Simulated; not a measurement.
Most stable of the computed structures of the (0001) surface of wurtzite ZnO (Zn plane on top) against the chemical potentials. Δμ(H) counts from half an H2 molecule at 0 K; Δμ(Zn) runs from -2.85 eV (O-rich) to 0 (Zn-rich), a span set by the bulk's formation energy. Candidates: 2x2 Zn adatom at H3; 2x2 O adatom at H3; 2x2 with 3 H on 4 top atoms; ideal Zn-terminated 1x1; 2x2 with 2 OH on 4 top atoms; 2x2 Zn adatom at T1; 2x2 cell from a buckled start; Zn trimer, 2x2; 2x2 Zn adatom at T4; OH on every top atom; H on every top atom; 2x2 Zn vacancy; 2x2 with 1 H on 4 top atoms. Reservoirs: Zn: hcp Zn, O: ½ O2(g). These are constructed structures in small cells; real faces may alloy, dewet or reconstruct in larger ones, and not all known structures of the face are among them: 2 H on 4 top atoms, which electron counting favours, is missing, and could change the H-rich, Zn-rich corner. Where both H and O are rich, water would form first; the table leaves out that limit. Slabs of about 14 Å, Fermi-Dirac smearing of 0.025 eV. Bottom of the slabs: H caps. Relaxed from the named starts with such symmetry as they have, on meshes of like density; energies extrapolated to zero smearing; the ideal face and those with 2 OH, 1 H and 3 H were run spin-polarised, the others without spin; no spin-orbit coupling, no U.

All values below come from PBE (plane waves to 420 eV, PAW).

```tsv
Δμ(H) (eV)	Δμ(Zn) = -2.85 eV	Δμ(Zn) = -2.13 eV	Δμ(Zn) = -1.42 eV	Δμ(Zn) = -0.71 eV	Δμ(Zn) = 0.00 eV
-2.0	2x2 Zn vacancy	2x2 Zn vacancy	2x2 Zn vacancy	2x2 Zn vacancy	2x2 cell from a buckled start
-1.5	2x2 with 2 OH on 4 top atoms	2x2 with 2 OH on 4 top atoms	2x2 Zn vacancy	2x2 Zn vacancy	2x2 cell from a buckled start
-1.0	2x2 with 2 OH on 4 top atoms	2x2 with 2 OH on 4 top atoms	2x2 with 2 OH on 4 top atoms	2x2 Zn vacancy	2x2 cell from a buckled start
-0.5	[?]	2x2 with 2 OH on 4 top atoms	2x2 with 2 OH on 4 top atoms	2x2 with 2 OH on 4 top atoms	2x2 with 1 H on 4 top atoms
0.0	OH on every top atom	2x2 with 2 OH on 4 top atoms	2x2 with 2 OH on 4 top atoms	[?]	[?]
```

Q: What belongs in the gaps?

A: 
- -0.5, Δμ(Zn) = -2.85 eV: OH on every top atom
- 0.0, Δμ(Zn) = -0.71 eV: 2x2 with 2 OH on 4 top atoms
- 0.0, Δμ(Zn) = 0.00 eV: 2x2 with 2 OH on 4 top atoms
